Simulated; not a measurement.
# CsPbBr3: Br interstitial (started 2.54 Å from the nearest host atom)

Take a 15-atom supercell of CsPbBr3 in the cubic perovskite structure (space group Pm-3m, No. 221; a = 5.8721 Å) at its relaxed geometry as the base.

The change: one Br atom is added in an open site, starting 2.54 Å from the nearest host atom, atoms relaxed at fixed cell, starting from a slightly rattled geometry.

The values are results of PBEsol, PAW, 420 eV (no spin-orbit coupling), not measurements. Settings: 3×4×4 k-points, 0.01 eV Fermi–Dirac smearing.

The pressure stays essentially unchanged (0.0 GPa without the added atom, 0.1 GPa with it) and the largest displacement of a host atom from its site in the perfect cell is 1.38 Å. The final site of the added atom amounts to 1 Br at 2.95 Å and 1 Pb at 3.08 Å and 2 Cs at 3.52–3.58 Å.

In so small a cell the defect repeats every few ångströms: this is an ordered compound, not a dilute defect. Many cubic perovskites are stable only at high temperature; tilts and polar distortions of the host were not tested, and may make up part of the displacements in the defect cell. The defect cell is spin-polarised and ends with 1.0 μB. This is not the structure that CsPbBr3 has at room temperature and ambient pressure.
